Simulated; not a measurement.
The parent structure is KNbO$_{3}$ (space group P4mm, No. 99; a = 3.993 Å, c = 4.223 Å).

(Cell as relaxed with PBE.)

Levels (PAW): PBE (420 eV, spin-orbit coupling left out); r2SCAN (500 eV, no SOC).

Each level relaxes its own structure.

| base | PBE | r2SCAN |
|---|---|---|
| volume per atom | 13.46 Å³ | 12.98 Å³ |
| lattice parameter a | 3.993 Å | 3.975 Å |
| band gap | 1.60 eV | 2.00 eV |

One thing is altered: holes 2.0×10^21 cm⁻³, on a uniform background at fixed cell.

| quantity | PBE | r2SCAN |
|---|---|---|
| Fermi level relative to the doped band's edge (positive inside the band; to 0.05 eV) | +0.20 eV | +0.15 eV |
| gap between the host's bands | 1.75 eV | 2.13 eV |
| gap character | indirect, A → Γ | indirect, A → Γ |
| shift of the gap caused by the change | +0.16 eV | +0.13 eV |

PBE's gap between the host's bands lies 0.38 eV below r2SCAN's; PBE's shift of the gap caused by the change lies 0.024 eV above r2SCAN's; the two agree on the gap character. Neither level is exact; r2SCAN is the comparison here, not a measurement.

Charged cell with a jellium background: band edges are those of the host's band count, energies are not comparable with the neutral cell, and many-body gap narrowing is missing. Stability against distortions was not tested. This is not the structure that KNbO3 has at room temperature and ambient pressure.
